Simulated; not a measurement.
**(Si,Ti)3N4: Ti₃N₈Si₃**

A 56-atom cell of (Si,Ti)3N4 started in the spinel nitride structure, site fractions Si 0.500, Ti 0.500, short-range order 0.00 in the first shell of the mixed sites (0 is random, a negative value favours unlike neighbours), space group P1 at the end.

The numbers are results of PBE (plane waves to 420 eV, PAW), not measurements. No spin–orbit coupling; the runs are not spin-polarised; PBE gaps are too small against experiment. Its k-point mesh 3×3×3, Fermi–Dirac width 0.01 eV.

```
Quantity                                                                                                                                                                                                                   Value
----------------------------------------------  --------------------------------------------------------------------------------------------------------------------------------------------------------------------------------
volume per atom                                                                                                                                                                                                          9.75 Å³
N–Ti bonds                                                                                                                                                                          2.021 Å on average, from 1.885 to 2.153 (64)
N–Si bonds                                                                                                                                                                          1.895 Å on average, from 1.771 to 2.141 (63)
check of the structure type                     not passed: over a tenth of the atoms count other neighbours than the ideal type within 1.2 times their shortest bond (scaled by covalent radii), so no mixing enthalpy is given
PBE gap over the mesh and listed points off it                                                                                                                                                                           1.06 eV
```

```xyz
56
Lattice="0.0132 -8.1648 -0.0594 -8.1388 0.0132 -0.0031 -0.0031 -0.0594 -8.2198" Properties=species:S:1:pos:R:3 pbc="T T T"
Ti    -7.0983    -3.0781    -3.0533
Si    -3.0376    -7.1311    -3.2148
Ti    -3.0239    -3.1257    -7.1267
Ti    -7.0807    -7.1394    -7.1627
Ti    -7.1336    -0.9694    -1.0328
Ti    -3.0119    -5.0434    -1.0545
Ti    -3.0269    -1.0527    -5.0841
Si    -7.1245    -5.1334    -5.1818
Si    -5.0922    -0.9768    -3.1185
Si    -1.0569    -5.1765    -3.3809
Ti    -1.0285    -1.0003    -7.2134
Si    -5.0688    -5.1273    -7.1856
Si    -5.0909    -3.1063    -1.0378
Ti    -0.9919    -7.0090    -1.1055
Si    -0.9441    -3.1482    -5.1798
Si    -5.0463    -7.1286    -5.1526
Ti    -4.1089     0.0326    -0.0575
Si     0.0654    -4.0709     0.0759
Si     0.0146    -0.0034    -4.1219
Si    -4.0648    -4.1676    -4.1383
Si    -2.0770    -6.1424    -6.1766
Ti    -6.0685    -2.1160    -6.1330
Ti    -6.0714    -6.0558    -2.1657
Ti    -2.0282    -2.0926    -2.1450
N     -3.1500    -5.1831    -7.2081
N     -7.1301    -0.9994    -7.2484
N     -7.3172    -5.1351    -3.3048
N     -3.1768    -0.9008    -3.1127
N     -5.1201    -1.2232    -1.2380
N     -0.9903    -5.0818    -0.9554
N     -0.9866    -1.1635    -5.0875
N     -5.1811    -5.1836    -5.2047
N     -1.0394    -7.1853    -7.1848
N     -5.0489    -3.2437    -7.3549
N     -4.9290    -7.2424    -3.2581
N     -1.0167    -3.3173    -3.3153
N     -2.9942    -7.0942    -1.2954
N     -7.0587    -3.1213    -1.0568
N     -7.0409    -7.0764    -5.1480
N     -3.0313    -3.1236    -5.1501
N     -3.1173    -7.1363    -5.1212
N     -7.2385    -3.2626    -5.1476
N     -7.0992    -7.1573    -1.0335
N     -3.1825    -3.1031    -1.0396
N     -5.0956    -7.0227    -7.0504
N     -0.9983    -3.1291    -7.0902
N     -1.1099    -7.0836    -3.2107
N     -5.0841    -3.1176    -3.0752
N     -0.9641    -5.1025    -5.1986
N     -5.0621    -0.8789    -4.9812
N     -5.0537    -4.9837    -0.8881
N     -0.9587    -0.9887    -0.9727
N     -3.0582    -1.1147    -7.1303
N     -7.0249    -5.1199    -7.1035
N     -7.0584    -1.0227    -3.1263
N     -2.9651    -5.2372    -3.1825
```
